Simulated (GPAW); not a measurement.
Input and output of a self-consistent single point for the (001) slab of CuZn (cut from a parent of space group no. 221; 6 atoms in the cell) (GPAW).

Computed with PBE, GPAW PAW datasets PBE (gpaw-data 1.0.1) (plane waves; GPAW).

```yaml
crystal:
  lattice:
    - [2.95324, 0.00000, 0.00000]
    - [0.00000, 2.95324, 0.00000]
    - [0.00000, 0.00000, 19.37500]
  atoms:
    - { symbol: Zn, position: [0.50000, 0.50000, 0.30968] }
    - { symbol: Zn, position: [0.50000, 0.50000, 0.46193] }
    - { symbol: Zn, position: [0.50000, 0.50000, 0.61419] }
    - { symbol: Cu, position: [0.00000, 0.00000, 0.38581] }
    - { symbol: Cu, position: [0.00000, 0.00000, 0.53807] }
    - { symbol: Cu, position: [0.00000, 0.00000, 0.69032] }
```

Reference input (self-consistent single point, DFT PBE, plane waves, GPAW PAW datasets PBE (gpaw-data 1.0.1)): mode = pw; ecut = 850 eV; xc = PBE; kpts = 6 6 1; mesh shift (steps) = 0 0 0; occupations.name = methfessel-paxton; occupations.width = 0.272 eV; occupations.order = 0; nbands = -14; convergence.density = 1e-05 e/electron; convergence.energy = 1e-05 eV/electron; symmetry.symmorphic = false. This run's input differs from it in these lines:

```diff
@@ -21,3 +21,3 @@
             nbands=-14,
-            convergence={'density': 1e-05, 'energy': 1e-05},
+            convergence={'density': 1e-05, 'energy': 1e-05, 'bands': 'all'},
             symmetry={'symmorphic': False, 'tolerance': 0.0005},
```

The program printed (abridged):

```
     iter     time        total  log10-change:
                         energy   eigst   dens
iter:   1 --:--:--   -16.264121   +1.60
iter:   2 --:--:--   -15.395747   +0.83  -1.33
iter:   3 --:--:--   -14.171571   +0.06  -1.38
iter:   4 --:--:--   -14.164850   -0.37  -1.57
iter:   5 --:--:--   -13.859189   -0.91  -1.76
   [... 5 lines left out ...]
iter:  11 --:--:--   -13.783385   -2.28  -2.77
iter:  12 --:--:--   -13.782355   -2.73  -2.92
iter:  13 --:--:--   -13.781513   -2.92  -3.06
iter:  14 --:--:--   -13.781281   -3.42  -3.30
iter:  15 --:--:--   -13.781272c  -3.48  -3.35
iter:  16 --:--:--   -13.781573c  -3.47  -3.61
   [... lines left out ...]
iter: 120 --:--:--   -13.781121c  -2.82  -14.63c

Did not converge!

Here are some tips:

1) Make sure the geometry and spin-state is physically sound.
2) Use less aggressive density mixing.
3) Solve the eigenvalue problem more accurately at each scf-step.
4) Use a smoother distribution function for the occupation numbers.
5) Try adding more empty states.
6) Use enough k-points.
7) Don't let your structure optimization algorithm take too large steps.
8) Solve the Poisson equation more accurately.
9) Better initial guess for the wave functions.

See details here:

    https://gpaw.readthedocs.io/documentation/convergence.html
Traceback (most recent call last):
   [... frames left out ...]
gpaw.KohnShamConvergenceError: Did not converge!  See text output for help.
```

The run ended unconverged after 120 iterations. 

The starting cell has typed, rounded lattice constants, without a prior relaxation at this level. The slab is cut from that crystal, and its faces are unrelaxed. Its lattice was rescaled in the plane by a random factor within 2.5 % of one. The two faces of this cut differ, and no dipole correction was used.

Cost on one core of a shared machine: roughly 10 min.
